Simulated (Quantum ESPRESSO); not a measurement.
Quantum ESPRESSO is run on the (001) slab of Zn (cut from a parent of space group no. 194; 6 atoms in the cell), and the run fails. The aim is a self-consistent single point with DFT, PBE, plane waves, PSlibrary ultrasoft (PBE) pseudopotentials.

Cell that was meant: a = 2.6172 Å, b = 2.6172 Å, c = 26.1829 Å, α = 90.00°, β = 90.00°, γ = 120.00°.

Part of the input:

```fortran
    celldm(3) = 10.00402684846,
    nat = 6,
    ntyp = 1,
    ecutwfc = 50.0,
    ecutrho = 300,
    occupations = 'smearing',
    smearing = 'cold',
[...]
Zn    0.000000000    2.855493251   22.437118954
Zn    2.472929696    1.427746626   27.041589108
Zn    0.000000000    2.855493251   31.645910827
Zn    2,472929696    1,427746626   36,250430460
K_POINTS automatic
8 8 1  0 0 0
```

Log, with long lists cut:

```
     This program is part of the open-source Quantum ESPRESSO suite
     for quantum simulation of materials; please cite

[eval_infix.c] A parsing error occurred
helper string:
2,472929696
error code:
Error: invalid token: ,

 %%%%%%%%%%%%%%%%%%%%%%%%%%%%%%%%%%%%%%%%%%%%%%%%%%%%%%%%%%%%%%%%%%%%%%%%%%%%%%
     Error in routine card_atomic_positions (1):
     Error while parsing atomic position card.
 %%%%%%%%%%%%%%%%%%%%%%%%%%%%%%%%%%%%%%%%%%%%%%%%%%%%%%%%%%%%%%%%%%%%%%%%%%%%%%

     stopping ...
```

From the messages shown, name the fault and mend the input.

The fault is decimal commas. The program does not read a comma as a decimal mark. To fix it, use decimal points. The program stopped before any SCF iteration.

An input that runs soundly differs in these lines (not the only fix; some lines may just follow from the change or write a value another way):
```diff
-    ecutwfc = 50.0,
+    ecutwfc = 50,
-Zn    2,472929696    1,427746626   36,250430460
+Zn    2.472929696    1.427746626   36.250430460
```

With that input, the run converged in 35 iterations: free energy E − TS -12109.5382 eV; Fermi level (on the code's own zero) 4.71 eV; pressure averaged over the cell with its vacuum 0.01 GPa; largest force (vector length) 0.251 eV/Å (DFT, PBE, plane waves, PSlibrary ultrasoft (PBE) pseudopotentials).

On the sound input: the starting cell comes from a database of computed structures (which also holds hypothetical and non-ambient phases and stackings), without a prior relaxation at this level. The slab is cut from that crystal, and its faces are unrelaxed. Its lattice was rescaled in the plane by a random factor within 2.5 % of one.
